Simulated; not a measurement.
Start from CrI3 in the BiI3 type structure (space group R-3, No. 148; ferromagnetic; layered, stacked along the Cartesian z axis).

```
CELL_PARAMETERS angstrom
      3.40909     1.96824     6.49258
     -3.40909     1.96824     6.49258
      0.00000    -3.93648     6.49258
ATOMIC_POSITIONS crystal
  Cr 0.33385 0.33385 0.33385
  Cr 0.66615 0.66615 0.66615
  I  0.07827 0.73185 0.42930
  I  0.42930 0.07827 0.73185
  I  0.73185 0.42930 0.07827
  I  0.92173 0.26815 0.57070
  I  0.57070 0.92173 0.26815
  I  0.26815 0.57070 0.92173
```

Cartesian axes are those of the cell as printed.

The values are results of DFT with PBE-D3(BJ), PAW potentials and a 420 eV plane-wave cutoff, scalar-relativistic without spin-orbit coupling, not measurements.

Base values:

```
Property                               Value
-----------------------------  -------------
Shortest interatomic distance     5.123 bohr
Magnetic state                 ferromagnetic
Smallest direct gap                  1.17 eV
```

Perturbation: uniaxial stress, 5 GPa tension along x, with the cell and atoms free to relax against it.

**Question.** What does the calculation give for the shortest interatomic distance after the change?

**Answer.** The shortest interatomic distance increases by 0.009 bohr, from 5.123 bohr to 5.132 bohr.

**Question.** Predict the new magnetic state.

**Answer.** The magnetic state remains ferromagnetic.

**Question.** Predict the new energy relative to the base.

**Answer.** The energy increases by 94 meV/atom.

**Question.** Estimate the effect on the smallest direct gap.

**Answer.** The smallest direct gap drops by 0.43 eV (1.17 eV → 0.74 eV).

The magnetic state is the one reached from the starting moments; the real material's order can differ, and small cells can't hold many antiferromagnetic ones. With I present, leaving out spin-orbit coupling can change the band edges. Load acts through the strain it causes; cell and atoms are relaxed under it. Stability under load was not tested beyond the relaxation. This tension stretches the crystal far beyond small elastic strains and lowers its symmetry from R-3 to P-1, but each Cr keeps its six I neighbours.
